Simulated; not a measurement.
Input and output of a self-consistent single point for Zr₂CuS₄ (Fd-3m, 14 atoms in the cell) (unnamed code).

Method: LDA (PW92), default PAW files made with PBE (plane waves; the unnamed code).

```xyz
14
Lattice="0.0000 5.1231 5.1231 5.1231 0.0000 5.1231 5.1231 5.1231 0.0000" Properties=species:S:1:pos:R:3 pbc="T T T"
Zr     6.4039     6.4039     6.4039
Zr     6.4039     3.8423     3.8423
Zr     3.8423     3.8423     6.4039
Zr     3.8423     6.4039     3.8423
Cu     0.0000     0.0000     0.0000
Cu     2.5615     2.5615     2.5615
S      3.8423     3.8423     3.8423
S      8.9654     6.4039     6.4039
S      6.4039     6.4039     3.8423
S      6.4039     8.9654     6.4039
S      3.8423     6.4039     6.4039
S      8.9654     8.9654     8.9654
S      6.4039     3.8423     6.4039
S      6.4039     6.4039     8.9654
```

Reference input (self-consistent single point, DFT, LDA (PW92), plane waves, default PAW files made with PBE): basis.ecutwfc = 420 eV; kpoints.mp_grid.grid = 3 3 3; hamiltonian.xc = lda; hamiltonian.pseudopotentials = {kind: paw} (the program's default PAW files); scf.occupations.method = gaussian; scf.occupations.width = 0.1 eV. This run's input differs from it in these lines:

Unnamed-code input:
```diff
@@ -28,3 +28,3 @@
 scf:
-  occupations: { method: gaussian, width: 0.1 }
+  occupations: { method: gaussian, width: 0.002 }
 output:
```

Output, abridged:

```
SCF iter   1: F=—  HF=-36397.339857 eV  |F-HF|=—  |Δ(HF+E_count)|=         —  Δρ=9.38e-3  dr2=1.84e-1  ethr=1.77e-3  ⟨swp⟩=6.0  Hψ=1138  notcnv=0  defer=7
all-band conjugate gradients solve this SCF's bands
preconditioner: auto → LDOS
SCF iter   2: F=—  HF=-36397.324767 eV  |F-HF|=—  |Δ(HF+E_count)|=   1.51e-2  Δρ=5.46e-3  dr2=9.01e-2  ethr=1.38e-4  ⟨swp⟩=2.0  Hψ=676  notcnv=0  defer=24
   [... lines left out ...]
SCF iter  14: F=—  HF=-36397.300139 eV  |F-HF|=—  |Δ(HF+E_count)|=   4.85e-6  Δρ=7.15e-5  dr2=1.02e-5  ethr=8.42e-8  ⟨swp⟩=2.0  Hψ=399  notcnv=0  defer=24
SCF iter  15: F=—  HF=-36397.299897 eV  |F-HF|=—  |Δ(HF+E_count)|=   2.42e-4  Δρ=3.40e-5  dr2=2.05e-6  ethr=7.59e-9  ⟨swp⟩=2.0  Hψ=432  notcnv=0  defer=24
SCF iter  16: F=—  HF=-36397.299897 eV  |F-HF|=—  |Δ(HF+E_count)|=   2.27e-7  Δρ=9.59e-6  dr2=1.45e-7  ethr=1.53e-9  ⟨swp⟩=2.0  Hψ=420  notcnv=0  defer=24
SCF iter  17: F=-36397.299897 eV  HF=-36397.299897 eV  |F-HF|=5.15e-8  |Δ(HF+E_count)|=   6.13e-8  Δρ=5.96e-6  dr2=6.29e-8  ethr=7.46e-11  ⟨swp⟩=9.8  Hψ=1243  notcnv=0
SCF 1 converged in 17 iterations: F = -36397.299897 eV  dr2 = 6.29e-8
Free energy (F): -36397.299897 eV
Internal energy: -36397.299262 eV  (E = F + TS)
E sigma→0 (E₀):  -36397.299579 eV
Entropy (-TS):   -0.000636 eV (-0.045 meV/atom)
Fermi energy:    10.089251 eV
--- Forces (eV/Å), atoms counted from 1 ---
  atom   1  Zr    -0.00000000    -0.00000000     0.00000000
  atom   2  Zr    -0.00000000    -0.00000000     0.00000000
  atom   3  Zr    -0.00000000    -0.00000000     0.00000000
  atom   4  Zr    -0.00000000     0.00000000     0.00000000
  atom   5  Cu     0.00000000    -0.00000000     0.00000000
  atom   6  Cu    -0.00000000     0.00000000     0.00000000
  atom   7  S      0.09747347     0.09747347     0.09747347
  atom   8  S     -0.09747347     0.09747347     0.09747347
   [... lines left out ...]
  atom  14  S      0.09747347     0.09747347    -0.09747347
--- Stress (GPa, compression-positive) ---
       -1.524540       0.000000      -0.000000
       -0.000000      -1.524540      -0.000000
        0.000000       0.000000      -1.524540
  P = ⅓ Tr σ = -1.5245 GPa (-15.245 kbar)
  The stress holds the Pulay correction. Without it, at fixed plane waves, as pw.x and ABINIT print it: P = -1.5549 GPa
```

The run converged in 17 iterations. Against the reference run the free energy rises by 2.3 meV/atom, the pressure hardly changes (-1.53 to -1.52 GPa) and the largest force hardly changes (0.167 to 0.169 eV/Å).

The starting cell comes from a database of published, mostly measured structures (it also holds non-ambient and calculated ones), without a prior relaxation at this level. Its lattice was rescaled by a random factor within 2.5 % of one. Spin polarisation is off. The unnamed code's pressure includes its estimate of the finite-basis (Pulay) stress.
